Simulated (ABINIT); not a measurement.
ABINIT run on AgCl (I4mm, 2 atoms in the cell): self-consistent single point.

Computed with PBE, norm-conserving pseudopotentials (PseudoDojo nc-sr-05 PBE standard) (plane waves; ABINIT).

The change in words: 1 x 1 x 1 supercell, one Ag atom moved by 0.02 angstrom along z. Reference geometry:
```xyz
2
Lattice="0.0000 2.7611 2.7611 2.7611 0.0000 2.7611 2.7611 2.7611 0.0000" Properties=species:S:1:pos:R:3 pbc="T T T"
Ag     0.0000     0.0000     0.0000
Cl     2.7611     2.7611     2.7611
```

Reference input (self-consistent single point, DFT, PBE, plane waves, norm-conserving pseudopotentials (PseudoDojo nc-sr-05 PBE standard)): pseudos = [Ag.upf, Cl.upf]; ecut = 82 Ry; ixc = 11; occopt = 3; tsmear = 0.02 eV; ngkpt = 5 5 5; nshiftk = 1; shiftk = 0 0 0; potentials = PseudoDojo nc-sr-05 PBE standard; nband = 18; kptopt = 1; nstep = 50. This run's input differs from it in these lines:

```diff
@@ -13,3 +13,3 @@
 xred
-         0.0000000000    0.0000000000    0.0000000000
+         0.0036220000    0.0036220000    0.9963780000
          0.5000000000    0.5000000000    0.5000000000
```

Log, with long lists cut:

```
--- !BeginCycle
solver: {iscf: 7, nstep: 50, nline: 4, wfoptalg: 0, }
tolerances: {toldfe: 1.00E-09, }
...

     iter   Etot(hartree)      deltaE(h)  residm     vres2
 ETOT  1  -171.29460168214    -1.713E+02 1.629E-01 9.352E+01
 ETOT  2  -171.44567253129    -1.511E-01 9.002E-03 1.779E+01
 ETOT  3  -171.44814624132    -2.474E-03 1.129E-03 7.130E-01
 ETOT  4  -171.44818914105    -4.290E-05 6.359E-04 3.115E-01
 ETOT  5  -171.44821987890    -3.074E-05 1.277E-04 5.412E-02
 ETOT  6  -171.44823024556    -1.037E-05 2.617E-04 9.099E-05
 ETOT  7  -171.44823025219    -6.630E-09 9.366E-05 5.312E-06
 ETOT  8  -171.44823025266    -4.701E-10 2.343E-04 1.164E-07
 ETOT  9  -171.44823025267    -1.262E-11 8.360E-05 1.237E-08
 At SCF step    9, etot is converged :
  for the second time, diff in etot=  1.262E-11 < toldfe=  1.000E-09

 Cartesian components of stress tensor (hartree/bohr^3)
  sigma(1 1)= -7.60012857E-05  sigma(3 2)=  0.00000000E+00
  sigma(2 2)= -7.60012857E-05  sigma(3 1)=  0.00000000E+00
  sigma(3 3)= -7.67011048E-05  sigma(2 1)=  0.00000000E+00

 ----iterations are completed or convergence reached----

 reduced coordinates (array xred) for    2 atoms
       0.003622000000      0.003622000000      0.996378000000
       0.500000000000      0.500000000000      0.500000000000
 cartesian forces (eV/Angstrom) at end:
    1     -0.00000000000000     0.00000000000000    -0.02564544190773
    2      0.00000000000000    -0.00000000000000     0.02564544190773
 frms,max,avg= 1.4806403E-02 2.5645442E-02   0.000E+00  0.000E+00 -1.964E-05 e/A
   [... lines left out ...]
 Fermi (or HOMO) energy (hartree) =   0.19319   Average Vxc (hartree)=  -0.37875
   [... lines left out ...]
total_energy        : -1.71448230252672E+02
total_energy_eV     : -4.66534360552312E+03
band_energy         : -1.63423371860740E+01
...

-Cartesian components of stress tensor (GPa)         [Pressure=  2.2429E+00 GPa]
- sigma(1 1)= -2.23603465E+00  sigma(3 2)=  0.00000000E+00
- sigma(2 2)= -2.23603465E+00  sigma(3 1)=  0.00000000E+00
- sigma(3 3)= -2.25662403E+00  sigma(2 1)=  0.00000000E+00

 Calculation completed.
```

The run converged in 9 iterations. Against the reference run the free energy is nearly the same (within 1 meV/atom), the pressure stays at 2.24 GPa, the largest force goes from 0.000 to 0.026 eV/Å and the gap on the mesh stays at 1.058 eV.

The starting cell has typed, rounded lattice constants, without a prior relaxation at this level. Its lattice was rescaled by up to half a per cent. For this run, on top of that: 1 x 1 x 1 supercell, one Ag atom moved by 0.02 angstrom along z.
